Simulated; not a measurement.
## Band gap of antifluorite Rb2S at several levels of theory

No measured gap is given here.

```
level (code)           value (eV)  cell (Å³/atom)
---------------------  ----------  --------------
BLYP                2.10           37.31
PBE-D3(BJ)          2.07           38.15
r²SCAN-D4           2.38           38.71
Hartree–Fock        8.61           37.31
```

Computed values are for a static lattice. Spin–orbit coupling is included only where a level's name says +SOC; with heavier elements it mostly lowers gaps and can invert bands.  PBE-D3(BJ), r²SCAN-D4: the gap is read on the k mesh or supercell of the run alone and can be too large. Values are at the measured cell; PBE-D3(BJ) at the level's own relaxed cell; r²SCAN-D4 at the level's own relaxed cell. Cutoffs and k meshes differ between the levels. The program's density-functional and Hartree–Fock values are scalar-relativistic unless marked +SOC, with PAW data made under PBE.

The program is a first-principles code.
